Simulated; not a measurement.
A periodic model of liquid or glassy (it is in mid-quench) IGZO (In₉Ga₉Zn₉O₃₅): The frame is taken from the quench, at a set temperature of 1667 K (mean kinetic temperature of the ramp that ends there 1702 K), run with the CHGNet potential and a short-range wall. O atoms were pushed apart under 1.9 Å during the dynamics, to hinder bonds among them. The volume is set by the preparation, not predicted. It is a model cell: composition and starting density were chosen by hand, and all elements were melted together. Formal charges leave 2 electrons over. The stretch lasted under a few ps.

```yaml
crystal:
  lattice:
    - [9.21267, 0.00000, 0.00000]
    - [0.00000, 9.21267, 0.00000]
    - [0.00000, 0.00000, 9.21267]
  atoms:
    - { symbol: In, position: [0.84385, 0.72235, 0.15075] }
    - { symbol: In, position: [0.86400, 0.13658, 0.75156] }
    - { symbol: In, position: [0.56134, 0.82797, 0.39636] }
    - { symbol: In, position: [0.34399, 0.16617, 0.25277] }
    - { symbol: In, position: [0.21427, 0.14611, 0.95016] }
    - { symbol: In, position: [0.77240, 0.49850, 0.52112] }
    - { symbol: In, position: [0.50814, 0.18066, 0.60341] }
    - { symbol: In, position: [0.89815, 0.90802, 0.48273] }
    - { symbol: In, position: [0.92079, 0.35701, 0.12927] }
    - { symbol: Ga, position: [0.39753, 0.87063, 0.76001] }
    - { symbol: Ga, position: [0.12385, 0.73928, 0.98492] }
    - { symbol: Ga, position: [0.45727, 0.86848, 0.04853] }
    - { symbol: Ga, position: [0.03043, 0.44149, 0.80200] }
    - { symbol: Ga, position: [0.63134, 0.16352, 0.01538] }
    - { symbol: Ga, position: [0.73074, 0.76670, 0.82412] }
    - { symbol: Ga, position: [0.38326, 0.52672, 0.40207] }
    - { symbol: Ga, position: [0.91975, 0.04066, 0.15923] }
    - { symbol: Ga, position: [0.38001, 0.51408, 0.75369] }
    - { symbol: Zn, position: [0.22830, 0.79485, 0.24216] }
    - { symbol: Zn, position: [0.03616, 0.30170, 0.49582] }
    - { symbol: Zn, position: [0.23230, 0.45855, 0.03959] }
    - { symbol: Zn, position: [0.00872, 0.92376, 0.81315] }
    - { symbol: Zn, position: [0.65029, 0.42620, 0.87491] }
    - { symbol: Zn, position: [0.74652, 0.19351, 0.39686] }
    - { symbol: Zn, position: [0.54324, 0.51877, 0.17869] }
    - { symbol: Zn, position: [0.21126, 0.02228, 0.53117] }
    - { symbol: Zn, position: [0.15286, 0.66730, 0.62152] }
    - { symbol: O, position: [0.70595, 0.27390, 0.59940] }
    - { symbol: O, position: [0.24323, 0.90504, 0.89546] }
    - { symbol: O, position: [0.69217, 0.58506, 0.72702] }
    - { symbol: O, position: [0.35589, 0.70087, 0.64834] }
    - { symbol: O, position: [0.36352, 0.01683, 0.66797] }
    - { symbol: O, position: [0.32663, 0.94435, 0.32048] }
    - { symbol: O, position: [0.60966, 0.21890, 0.82911] }
    - { symbol: O, position: [0.89868, 0.70587, 0.90620] }
    - { symbol: O, position: [0.25229, 0.21889, 0.44371] }
    - { symbol: O, position: [0.57450, 0.57203, 0.40082] }
    - { symbol: O, position: [0.55685, 0.85803, 0.87135] }
    - { symbol: O, position: [0.71784, 0.10422, 0.19034] }
    - { symbol: O, position: [0.88487, 0.35923, 0.89619] }
    - { symbol: O, position: [0.42058, 0.08243, 0.05269] }
    - { symbol: O, position: [0.43694, 0.49634, 0.94351] }
    - { symbol: O, position: [0.58514, 0.76695, 0.17026] }
    - { symbol: O, position: [0.04433, 0.55695, 0.11217] }
    - { symbol: O, position: [0.31218, 0.73147, 0.06308] }
    - { symbol: O, position: [0.15092, 0.61362, 0.83012] }
    - { symbol: O, position: [0.89981, 0.03050, 0.96357] }
    - { symbol: O, position: [0.03318, 0.84642, 0.13060] }
    - { symbol: O, position: [0.36485, 0.39076, 0.22003] }
    - { symbol: O, position: [0.05314, 0.16678, 0.64694] }
    - { symbol: O, position: [0.69780, 0.43771, 0.09585] }
    - { symbol: O, position: [0.79146, 0.93906, 0.68600] }
    - { symbol: O, position: [0.99001, 0.49464, 0.61247] }
    - { symbol: O, position: [0.60954, 0.03536, 0.45415] }
    - { symbol: O, position: [0.89475, 0.37361, 0.35203] }
    - { symbol: O, position: [0.44891, 0.43535, 0.58563] }
    - { symbol: O, position: [0.24456, 0.33634, 0.85931] }
    - { symbol: O, position: [0.22862, 0.64837, 0.37110] }
    - { symbol: O, position: [0.92617, 0.07944, 0.34277] }
    - { symbol: O, position: [0.77299, 0.73306, 0.43596] }
    - { symbol: O, position: [0.11746, 0.17927, 0.16236] }
    - { symbol: O, position: [0.08327, 0.88439, 0.63463] }
```

Computed with PBE, scalar-relativistic without spin-orbit coupling (plane waves to 420 eV, PAW). Sampling: the zone centre alone; Fermi-Dirac width 0.1 eV; no spin polarisation.

**Question.** What static pressure (without the ions' kinetic part) does the frame have on this sampling and cutoff?

**Answer.** 6.84 GPa

**Question.** What forces act on the atoms?

**Answer.** 
```
atom     Fx     Fy     Fz
----  -----  -----  -----
In1   -0.75  -1.95  -0.02
In2   -2.94   3.91   0.31
In3   -0.95  -0.84  -0.44
In4   -0.68  -0.10   1.10
In5   -0.20  -2.42  -0.42
In6   -1.08   0.99   0.54
In7   -2.07   0.74   0.39
In8    0.48  -0.34   1.25
In9    0.27   1.40   0.09
Ga10  -0.90  -5.61   0.93
Ga11   0.31  -1.16  -0.54
Ga12  -0.41  -0.21   1.04
Ga13   1.52   1.17  -0.40
Ga14  -0.97  -0.41   1.22
Ga15  -0.06  -0.81  -2.57
Ga16  -1.91  -1.36   1.12
Ga17   1.79  -0.49  -1.84
Ga18   0.33   0.63   0.52
Zn19  -1.25  -0.16   0.03
Zn20   1.39   0.32  -1.19
Zn21   1.42   0.75   1.21
Zn22   0.41  -1.41   1.12
Zn23   0.22   1.40   0.00
Zn24   0.23   0.10  -0.49
Zn25  -1.24   0.85  -0.12
Zn26  -0.43   0.85  -0.95
Zn27  -1.06   0.67  -1.72
O28    2.68   0.83  -1.64
O29   -1.80   1.75  -0.10
O30   -0.34   0.48   0.69
O31    1.50   0.48   0.91
O32    0.47   5.84  -2.78
O33    1.61   1.15   1.42
O34    0.36  -0.80   1.22
O35   -0.19   1.32   1.04
O36   -0.29  -0.11   1.55
O37    0.24   0.63  -1.67
O38    1.17   0.09   0.81
O39   -0.80   0.88  -2.33
O40   -0.18  -1.65   0.06
O41    1.61  -0.22  -0.30
O42    1.30   0.52  -0.50
O43    1.13   0.20   0.01
O44    0.17  -0.53  -0.31
O45    0.50  -1.34   0.89
O46    0.01  -1.72  -0.41
O47   -0.20   0.54  -1.53
O48   -0.47   1.56   1.90
O49    0.51   1.29   0.18
O50   -0.07   0.06   0.86
O51    2.03  -1.25  -1.04
O52   -0.47  -1.64   0.74
O53    0.88   0.08  -0.31
O54   -0.16   0.36   0.07
O55   -0.83  -0.24   0.81
O56   -1.22  -1.95   0.15
O57   -2.09   1.02  -1.08
O58    0.01  -2.02   2.58
O59    0.99  -0.66   3.67
O60    1.40   0.19  -1.07
O61   -0.99   0.19  -2.09
O62    0.01  -1.83  -2.58
```
(forces in eV/Å)
